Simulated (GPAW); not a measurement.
GPAW run on MgO (I4mm, 2 atoms in the cell): self-consistent single point.

Method: PBE, GPAW PAW datasets PBE (gpaw-data 1.0.1) (plane waves; GPAW).

```yaml
crystal:
  lattice:
    - [0.00000, 2.09869, 2.09869]
    - [2.09869, 0.00000, 2.09869]
    - [2.09869, 2.09869, 0.00000]
  atoms:
    - { symbol: Mg, position: [0.01191, 0.01191, 0.98809] }
    - { symbol: O, position: [0.50000, 0.50000, 0.50000] }
```

Reference input (self-consistent single point, DFT PBE, plane waves, GPAW PAW datasets PBE (gpaw-data 1.0.1)): mode = pw; ecut = 950 eV; xc = PBE; kpts = 5 5 5; mesh shift (steps) = 0 0 0; occupations.name = fermi-dirac; occupations.width = 0.02 eV; nbands = -8; convergence.density = 1e-05 e/electron; convergence.bands = -6; symmetry.symmorphic = false; symmetry.tolerance = 0.0005. This run's input differs from it in these lines:

```diff
@@ -14,3 +14,3 @@
             xc='PBE',
-            kpts=(5, 5, 5),
+            kpts=(8, 8, 8),
             occupations=FermiDirac(0.02),
```

Output, abridged:

```
     iter     time        total  log10-change:
                         energy   eigst   dens
iter:   1 --:--:--   -13.494466   +1.10
iter:   2 --:--:--   -13.151728   +0.03  -1.03
iter:   3 --:--:--   -12.210256   -1.12  -1.08
iter:   4 --:--:--   -12.205290   -1.92  -1.40
iter:   5 --:--:--   -12.192576   -2.22  -1.61
iter:   6 --:--:--   -12.193270   -3.26  -2.51
iter:   7 --:--:--   -12.192149c  -4.30  -2.50
iter:   8 --:--:--   -12.191729c  -4.08  -2.78
iter:   9 --:--:--   -12.191599c  -4.51  -3.12
iter:  10 --:--:--   -12.191537c  -5.44  -3.34
iter:  11 --:--:--   -12.191537c  -7.35  -4.85
iter:  12 --:--:--   -12.191537c  -8.69c -4.89
iter:  13 --:--:--   -12.191538c  -9.59c -4.91
iter:  14 --:--:--   -12.191537c  -8.93c -4.83
iter:  15 --:--:--   -12.191537c  -9.40c -4.99
iter:  16 --:--:--   -12.191537c  -8.47c -5.01c
Converged after 16 iterations.

Dipole moment: (-0.000000, 0.000000, -0.402635) |e|*Ang

Energy contributions relative to reference atoms: (reference = -7490.497190)

Kinetic:        +13.250535
Potential:      -11.211037
External:        +0.000000
XC:             -14.423660
Entropy (-ST):   -0.000000
Local:           +0.192624
SIC:             +0.000000
--------------------------
Free energy:    -12.191537
Extrapolated:   -12.191537

Showing only first 2 kpts
 Kpt  Band  Eigenvalues  Occupancy
  0     6      4.83978    2.00000
  0     7      4.86347    2.00000
  0     8     10.72242    0.00000
  0     9     19.22165    0.00000

  1     6      4.47894    2.00000
  1     7      4.72031    2.00000
  1     8     11.97745    0.00000
  1     9     17.77498    0.00000

Fermi level: 5.58855

Gap: 5.164 eV
Transition (v -> c):
  (s=0, k=8, n=7, [0.06, 0.06, 0.06]) -> (s=0, k=8, n=8, [0.06, 0.06, 0.06])
No difference between direct/indirect transitions
Energy (eV): -12.191537

Forces in eV/Ang:
  0 Mg    0.00000    0.00000   -0.29823
  1 O     0.00000    0.00000    0.29931

Stress tensor:
    -0.041317     0.000000     0.000000
     0.000000    -0.041317     0.000000
     0.000000     0.000000    -0.047346
Stress (GPa, Voigt): [-6.6196 -6.6196 -7.5856  0.      0.      0.    ]
```

The run converged in 16 iterations. GPAW prints stress with tension positive. Against the reference run the free energy drops by 1.0 meV/atom, the largest force hardly changes (0.298 to 0.299 eV/Å) and the gap on the mesh goes from 4.868 to 5.164 eV. That rise is a sampling effect: GPAW shifts an even mesh given this way by half a step, so the 8 8 8 mesh misses Γ, where the 5 5 5 mesh finds its gap. The full log also holds: “Note: your k-points are not as symmetric as your crystal!”.

The starting cell has typed, rounded lattice constants, without a prior relaxation at this level. Its lattice was rescaled by up to half a per cent. One atom was moved a little off its site on purpose. Another mesh or the band path of this cell gives a smaller gap, so this value is not converged in the mesh.

Cost on one core of a shared machine: roughly 2 min.
